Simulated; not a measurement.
Input for Pt 18R (hccchc) (a stacking that need not occur in nature):

Input:
```yaml
crystal:
  lattice:
    - [2.808645916, 0.000000028, -0.00000002]
    - [-1.404322984, 2.4323587, 0.000000027]
    - [-0.000000289, 0.000000289, 41.278495584]
  atoms:
    - { symbol: Pt, position: [0.0, 0.0, 0.0] }
    - { symbol: Pt, position: [0.6666667, 1.3333333, 0.0555556] }
    - { symbol: Pt, position: [0.3333333, 0.6666667, 0.1111111] }
    - { symbol: Pt, position: [0.0, 0.0, 0.1666667] }
    - { symbol: Pt, position: [0.6666667, 1.3333333, 0.2222222] }
    - { symbol: Pt, position: [0.0, 0.0, 0.2777778] }
    - { symbol: Pt, position: [0.3333333, 0.6666667, 0.3333333] }
    - { symbol: Pt, position: [0.0, 0.0, 0.3888889] }
    - { symbol: Pt, position: [0.6666667, 1.3333333, 0.4444444] }
    - { symbol: Pt, position: [0.3333333, 0.6666667, 0.5] }
    - { symbol: Pt, position: [0.0, 0.0, 0.5555556] }
    - { symbol: Pt, position: [0.3333333, 0.6666667, 0.6111111] }
    - { symbol: Pt, position: [0.6666667, 1.3333333, 0.6666667] }
    - { symbol: Pt, position: [0.3333333, 0.6666667, 0.7222222] }
    - { symbol: Pt, position: [0.0, 0.0, 0.7777778] }
    - { symbol: Pt, position: [0.6666667, 1.3333333, 0.8333333] }
    - { symbol: Pt, position: [0.3333333, 0.6666667, 0.8888889] }
    - { symbol: Pt, position: [0.6666667, 1.3333333, 0.9444444] }
basis:
  ecutwfc: 420
  ecutrho_ratio: 4
  xc_grid: 2
kpoints:
  mp_grid: { grid: [27, 27, 3] }
hamiltonian:
  xc: pbe
  dispersion: none
  pseudopotentials: { kind: paw }
scf:
  n_extra_bands: 43
  occupations: { method: fermi_dirac, width: 0.1 }
output:
  forces: true
  stress: true
relax:
  f_tol: 0.01
  max_steps: 60
  cell: { stress_tol: 0.03 }
```

Method: PBE (plane waves to 420 eV, PAW). Scalar-relativistic, without spin–orbit coupling. Its k-point mesh 27×27×3, Fermi–Dirac width 0.1 eV.

### Question
What does the end of the output print (band table and long remarks left out, numbers rounded to eight decimals)?

### Answer
```
SCF converged after 10 iterations
Free energy (F): -225414.465000 eV
Harris-Foulkes:  -225414.465000 eV  (|F-HF|=1.16e-10)
Internal energy: -225413.425505 eV  (E = F + TS)
E sigma→0 (E₀):  -225413.945252 eV
Entropy (-TS):   -1.039495 eV (-57.750 meV/atom)
Fermi energy:    22.201106 eV
--- Per-component energies (eV) ---
  E_band       = -2639.884302
  E_kinetic    = 11465.459660
  E_local      = -27261.622459  (includes V_loc(G=0)·N_el)
  E_nonlocal   = 3597.449329
  E_hartree    = 10096.939876
  E_xc         = -4707.989747
  E_vxc        = -5445.697307  (∫ρ·V_xc dr)
  E_paw        = -170170.340300  (= ΣΔE_a)
  E_vpaw       = -5189.356981  (= ΣTr[D̂ρ^β])
  E_aug_tail   = 0.003702  (compensation charges beyond the density's cutoff)
  E_ewald      = -48433.325567
  E_smearing   = -1.039495  (= −TS)
  E_closure    = 0.000000  (closes the sum)
  Σ components = -225414.465000   (vs F -225414.465000, Δ=0.00e0)
--- Forces (eV/Å), atoms counted from 1 ---
  atom   1  Pt     0.00000000     0.00000000     0.00036840
  atom   2  Pt     0.00000000     0.00000000     0.00019574
  atom   3  Pt     0.00000000     0.00000000     0.00000000
  atom   4  Pt    0.00000000    0.00000000    -0.00019574
  atom   5  Pt    0.00000000    0.00000000    -0.00036840
  atom   6  Pt     0.00000000    0.00000000     0.00000000
  atom   7  Pt     0.00000000     0.00000000     0.00036840
  atom   8  Pt     0.00000000     0.00000000     0.00019574
  atom   9  Pt    0.00000000     0.00000000     0.00000000
  atom  10  Pt    0.00000000    0.00000000    -0.00019574
  atom  11  Pt    0.00000000    0.00000000    -0.00036840
  atom  12  Pt     0.00000000    0.00000000     0.00000000
  atom  13  Pt     0.00000000     0.00000000     0.00036840
  atom  14  Pt     0.00000000     0.00000000     0.00019574
  atom  15  Pt    0.00000000     0.00000000    0.00000000
  atom  16  Pt    0.00000000    0.00000000    -0.00019574
  atom  17  Pt    0.00000000    0.00000000    -0.00036840
  atom  18  Pt    0.00000000    0.00000000     0.00000000
  max |Σ_I F_I| component: 4.38e-17 eV/Å
--- Stress (GPa, compression-positive) ---
        0.017716       0.000000      0.000000
        0.000000       0.017716      0.000000
       0.000000      0.000000      -0.012185
  P = ⅓ Tr σ = 0.0077 GPa (0.077 kbar)
--- Relaxed structure (4 steps of the walk, 4 accepted, 1 SCFs on fresh bases) ---
  F+E_penalty+E_count = -225414.46499992 eV   max|allowed force component| = 3.684e-4 eV/Å   (the final SCF, on the basis selected at the relaxed cell)
  cell:  # Å, volume = 282.4897 Å³
    - [2.79659655, 2.88866464e-8, 0.0]
    - [-1.39829830, 2.42192364, 0.0]
    - [2.49503781e-9, 0.0, 41.70732831]
  atoms:
    - { symbol: Pt, position: [0.0, 0.0, 0.00019010] }
    - { symbol: Pt, position: [0.66666667, 1.33333333, 0.05600362] }
    - { symbol: Pt, position: [0.33333333, 0.66666667, 0.11111111] }
    - { symbol: Pt, position: [0.0, 0.0, 0.16621860] }
    - { symbol: Pt, position: [0.66666667, 1.33333333, 0.22203212] }
    - { symbol: Pt, position: [0.0, 0.0, 0.27777778] }
    - { symbol: Pt, position: [0.33333333, 0.66666667, 0.33352343] }
    - { symbol: Pt, position: [0.0, 0.0, 0.38933695] }
    - { symbol: Pt, position: [0.66666667, 1.33333333, 0.44444444] }
    - { symbol: Pt, position: [0.33333333, 0.66666667, 0.49955194] }
    - { symbol: Pt, position: [0.0, 0.0, 0.55536545] }
    - { symbol: Pt, position: [0.33333333, 0.66666667, 0.61111111] }
    - { symbol: Pt, position: [0.66666667, 1.33333333, 0.66685677] }
    - { symbol: Pt, position: [0.33333333, 0.66666667, 0.72267029] }
    - { symbol: Pt, position: [0.0, 0.0, 0.77777778] }
    - { symbol: Pt, position: [0.66666667, 1.33333333, 0.83288527] }
    - { symbol: Pt, position: [0.33333333, 0.66666667, 0.88869879] }
    - { symbol: Pt, position: [0.66666667, 1.33333333, 0.94444444] }
```

Cost: roughly 40 core-minutes.
